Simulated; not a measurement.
## Surface energy of the Cu(100) slab, the mean of its two faces: levels of theory

Subject: the surface energy of the Cu(100) slab, the mean of its two faces. Reaction: 13 Cu (fcc) → cell A.

A: a slab of Cu (fcc, Fm-3m) cut along (100), 13 atoms, square cell of 2.57 Å (6.6 Å²), symmetry P4/mmm, 21.7 Å thick under 16 Å of vacuum, in-plane vectors held at the crystal's; planes from bottom to top: Cu × 13; all atoms within 0.5 Å of the crystal's sites, so no reconstruction; spin state with PBE: run without spin.

Setting: static, neutral cells (PAW) whose structures rest at the PBE level. The program runs with its PAW set soft_1. Other levels take these structures. The lattices are those relaxed with PBE, so at other levels the solids can be strained, which adds to the spread. A dispersion term (D3(BJ), or D4 for r2SCAN) was computed beside these levels and is taken off wherever the name lacks it.

| Functional | value (J/m²) |
|---|---|
| PBE | 1.49 |
| PBE+D3(BJ) | 2.35 |
| LDA | 1.97 |
| PBEsol | 1.82 |
| RPBE | (withheld) |
| r2SCAN+D4 | (withheld) |

Some entries are withheld; supply them.


- RPBE, value (J/m²): 1.27
- r2SCAN+D4, value (J/m²): 2.03

The levels span 1.08 J/m², from RPBE (1.27) to PBE+D3(BJ) (2.35).

Rough cost of one single point on cell A, against PBEsol's on the same shared machine and with each level's own mesh and cutoff: r2SCAN within a factor of 2.
